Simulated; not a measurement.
# C, point defects

Base system: an 8-atom supercell of C in the graphite type structure (space group P6_3/mmc, No. 194; a = 2.455 Å, c = 6.670 Å; layered, stacked along the Cartesian z axis) at its relaxed geometry.

One neutral defect a cell, atoms relaxed at fixed cell.

The values are results of r2SCAN+rVV10 (PAW, without spin-orbit coupling), earlier PAW set, not measurements.

| case | pressure | largest displacement of a host atom from its site in the perfect cell |
|---|---|---|
| perfect supercell | 0.0 GPa | – |
| H interstitial (started 1.80 Å from the nearest host atom), symmetric start | 6.6 GPa | 0.40 Å |
| As on a C site, symmetric start | 81.7 GPa | 2.87 Å |
| Li interstitial (started 1.80 Å from the nearest host atom) | 8.9 GPa | 0.72 Å |
| C vacancy | -3.1 GPa | 1.58 Å |
| Li interstitial (started 1.86 Å from the nearest host atom) | 8.9 GPa | 0.72 Å |

In so small a cell the defect repeats every few ångströms: this is an ordered compound, not a dilute defect. The k-mesh (6 × 10 × 4) is coarse for graphite, a semimetal, and for the H, As and Li cells, which are gapless too. In both Li cells the displacement is mostly whole layers sliding from AB to AA stacking, not a local distortion around Li. In the H, As and vacancy cells too, much of it is whole layers sliding past each other. Displacements are counted after taking out a common shift of the host atoms: in the As and vacancy cells this is the shift of the layer without the defect, so the figures hold the whole slide between layers, while in the H and Li cells they hold only about half of it. The column therefore doesn't rank the defects by local distortion. Defects with a symmetric start kept the site's symmetry and may sit on a saddle; the others started slightly shaken. All final runs are without spin polarisation.
